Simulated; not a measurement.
A structure of (Ga,In)2O3 alloy cell GaIn7O12 (kappa-alumina start) off equilibrium:

```yaml
crystal:
  lattice:
    - [5.60624, -0.00693, 0.01137]
    - [-0.01193, 9.55410, 0.00158]
    - [0.02110, 0.00170, 10.22381]
  atoms:
    - { symbol: Ga, position: [0.67552, 0.14933, 0.20612] }
    - { symbol: In, position: [0.32158, 0.85644, 0.71227] }
    - { symbol: In, position: [0.81654, 0.65201, 0.71306] }
    - { symbol: In, position: [0.17838, 0.34425, 0.20206] }
    - { symbol: Ga, position: [0.68618, 0.84135, 0.02057] }
    - { symbol: In, position: [0.31904, 0.16443, 0.50980] }
    - { symbol: In, position: [0.81227, 0.33796, 0.51281] }
    - { symbol: In, position: [0.18648, 0.66733, 0.01795] }
    - { symbol: In, position: [0.17450, 0.02543, 0.01392] }
    - { symbol: In, position: [0.83073, 0.97501, 0.50274] }
    - { symbol: In, position: [0.32392, 0.53121, 0.50568] }
    - { symbol: In, position: [0.68282, 0.46290, 0.00558] }
    - { symbol: In, position: [0.69653, 0.13946, 0.79963] }
    - { symbol: In, position: [0.32537, 0.84741, 0.28935] }
    - { symbol: In, position: [0.81157, 0.65666, 0.29308] }
    - { symbol: In, position: [0.19586, 0.34621, 0.79042] }
    - { symbol: O, position: [0.97256, 0.51303, 0.14053] }
    - { symbol: O, position: [0.01942, 0.48663, 0.64255] }
    - { symbol: O, position: [0.52666, 0.01934, 0.63902] }
    - { symbol: O, position: [0.50020, 0.99627, 0.14104] }
    - { symbol: O, position: [0.37235, 0.84375, 0.91635] }
    - { symbol: O, position: [0.65922, 0.15733, 0.39141] }
    - { symbol: O, position: [0.15360, 0.34333, 0.40444] }
    - { symbol: O, position: [0.83074, 0.66501, 0.91812] }
    - { symbol: O, position: [0.01807, 0.83029, 0.13068] }
    - { symbol: O, position: [0.96546, 0.17038, 0.62902] }
    - { symbol: O, position: [0.46395, 0.33287, 0.62773] }
    - { symbol: O, position: [0.53101, 0.70236, 0.13767] }
    - { symbol: O, position: [0.46756, 0.66584, 0.65573] }
    - { symbol: O, position: [0.52923, 0.31470, 0.14593] }
    - { symbol: O, position: [0.98949, 0.16642, 0.14708] }
    - { symbol: O, position: [0.97565, 0.83740, 0.65259] }
    - { symbol: O, position: [0.34288, 0.16207, 0.87539] }
    - { symbol: O, position: [0.64779, 0.82435, 0.39313] }
    - { symbol: O, position: [0.15291, 0.67149, 0.37687] }
    - { symbol: O, position: [0.85015, 0.32538, 0.87411] }
    - { symbol: O, position: [0.64700, 0.49558, 0.40417] }
    - { symbol: O, position: [0.34500, 0.49648, 0.92294] }
    - { symbol: O, position: [0.84357, 0.97930, 0.91790] }
    - { symbol: O, position: [0.15823, 0.00301, 0.40495] }
```

Computed with r2SCAN (plane waves to 500 eV, PAW). Scalar-relativistic, without spin–orbit coupling. Its k-point mesh 5×3×3, Fermi–Dirac width 0.01 eV.

Problem. What forces act on the atoms (eV/Å, in the order given), and what is the pressure?

Solution. 
```tsv
atom	Fx	Fy	Fz
Ga1	0.072	0.211	-0.047
In2	0.007	-0.082	-0.107
In3	-0.092	0.081	-0.076
In4	0.023	-0.003	-0.009
Ga5	-0.068	-0.119	-0.032
In6	-0.094	-0.128	-0.046
In7	0.059	0.154	-0.041
In8	-0.053	-0.076	-0.069
In9	-0.014	0.044	0.006
In10	-0.076	-0.198	0.079
In11	-0.107	0.121	0.033
In12	0.107	-0.094	0.052
In13	-0.029	-0.048	-0.117
In14	-0.041	0.113	0.177
In15	0.080	-0.096	0.065
In16	-0.025	0.072	-0.009
O17	-0.013	0.143	-0.055
O18	0.032	-0.123	-0.082
O19	0.021	0.089	-0.048
O20	-0.010	-0.108	0.041
O21	-0.107	-0.005	0.084
O22	-0.083	0.029	0.092
O23	-0.009	-0.072	0.227
O24	0.131	0.016	0.027
O25	0.058	-0.016	0.019
O26	0.056	0.073	-0.113
O27	0.038	-0.152	-0.104
O28	0.020	0.086	-0.115
O29	0.062	0.036	-0.019
O30	-0.142	-0.051	0.008
O31	-0.055	-0.111	-0.047
O32	0.063	-0.006	-0.046
O33	-0.091	0.043	0.003
O34	0.102	0.049	-0.188
O35	0.103	0.026	-0.126
O36	-0.052	-0.063	0.008
O37	0.081	0.133	0.186
O38	-0.027	-0.087	0.118
O39	-0.009	0.137	0.099
O40	0.081	-0.016	0.171
```

Pressure: -6.58 GPa.
